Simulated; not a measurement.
The (10-10) face of hcp Zn can be cut between different planes. Symmetric, stoichiometric slabs of ten atoms, held unrelaxed at their bulk positions, in the 1x1 cell (13.4 Å²): top plane Zn, 0.76 Å over the next in the ideal cut; top plane Zn, 1.52 Å over the next in the ideal cut.

Method: PBE (plane waves to 420 eV, PAW).

### Question
Put the candidates in order of unrelaxed surface energy, lowest first, for PBE.

### Answer
the cut with an outer spacing of 0.76 Å (0.81 J/m²), the cut with an outer spacing of 1.52 Å (1.12 J/m²)
